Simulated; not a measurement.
Starting structure for Ti on the 1x1 (110) surface of zinc-blende GaAs (cut with top plane As + Ga), one in a 2x1 cell, started at the site 'bridge As-Ga (span 5.0 Å)'.

Host crystal: zinc-blende GaAs, with a band gap (PBE, scalar-relativistic without spin-orbit coupling).

```xyz
21
Lattice="8.1256 0.0000 0.0000 0.0000 5.7457 0.0000 0.0000 0.0000 27.5000" Properties=species:S:1:pos:R:3 pbc="T T T"
As     0.0000     4.3789     9.4555
As     4.0628     4.3789     9.4555
Ga     2.0314     3.1768    10.1415
Ga     6.0942     3.1768    10.1415
As     2.0314     1.3033    11.7237
As     6.0942     1.3033    11.7237
Ga     0.0000    -0.1442    11.6457
Ga     4.0628    -0.1442    11.6457
As     0.0000     4.2233    13.7501
As     4.0628     4.2233    13.7501
Ga     2.0314     2.7660    13.7499
Ga     6.0942     2.7660    13.7499
As     2.0314     1.3034    15.7762
As     6.0942     1.3034    15.7762
Ga     0.0000    -0.1441    15.8545
Ga     4.0628    -0.1441    15.8545
As     0.0000     4.3788    18.0446
As     4.0628     4.3788    18.0446
Ga     2.0314     3.1768    17.3585
Ga     6.0942     3.1768    17.3585
Ti     1.0157     0.9050    19.4646
```

Computed with PBE (plane waves to 420 eV, PAW).

Set-up: 21 atoms, 8.6 Å thick at the start under the adsorbate (thin: gaps and levels are the slab's own); mesh 3x4x1; 0.01 eV smearing; dipole correction on; 8 atoms held, the rest relaxed; no symmetry held; spin-polarised, no spin-orbit, no U, no dispersion correction. Held atoms (counted from 1): 1, 2, 3, 4, 5, 6, 7, 8.

Problem. Which atoms move most when this structure relaxes, how far, and what energy is gained?

Solution. the energy falls by 3.23 eV; the adsorbate ended below the top plane of the host. The run ends with a moment of 0.0 μB a cell. At the end it is bonded to 3 As + 4 Ga. In PBE it is, or lies within 0.03 eV of, the lowest of the starts that converged. Moves over a fifth of the largest (Å, atoms counted from 1):

| atom | Δx | Δy | Δz |
|---|---|---|---|
| Ti21 | 1.01 | -0.67 | -1.68 |
| Ga20 | 0.00 | -0.53 | 1.14 |
| Ga19 | 0.00 | -0.27 | 0.75 |

Path of the relaxation:

```tsv
step	E − E_final (eV)
1	3.234
4	2.451
7	1.854
10	1.271
12	0.881
15	0.395
18	0.015
21	0.000
```
